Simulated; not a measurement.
SrO2 (I4/mmm, No. 139; structure not from a measured cell) was calculated with HSE06 (plane waves, PAW).

Settings: plane-wave cutoff 460 eV, 10×10×10 k mesh, Fermi–Dirac smearing 0.01 eV, scalar-relativistic PAW data made under PBE.

Cell (relaxed with PBEsol):

```cif
data_O2Sr
_chemical_formula_sum 'Sr1 O2'
_space_group_name_H-M_alt 'P 1'
_space_group_IT_number 1
_cell_length_a 4.13625
_cell_length_b 4.13625
_cell_length_c 4.13625
_cell_angle_alpha 129.728
_cell_angle_beta 129.728
_cell_angle_gamma 73.843
loop_
_space_group_symop_operation_xyz
  'x, y, z'
loop_
_atom_site_label
_atom_site_type_symbol
_atom_site_fract_x
_atom_site_fract_y
_atom_site_fract_z
_atom_site_occupancy
Sr1 Sr 0.00000 0.00000 0.00000 1
O1 O 0.38827 0.38827 0.00000 1
O2 O 0.61173 0.61173 0.00000 1
```

Problem. Give the computed band gap and direct gap at Γ.

Solution. 
* **band gap**: 4.64 eV (on the SCF k mesh)
* **direct gap at Γ**: 7.05 eV

Note: cell and atoms aren't relaxed at this level (largest force component 0.46 eV/Å, pressure 1.5 GPa).

Spin–orbit coupling is not included.

Static lattice: no zero-point or thermal effects.
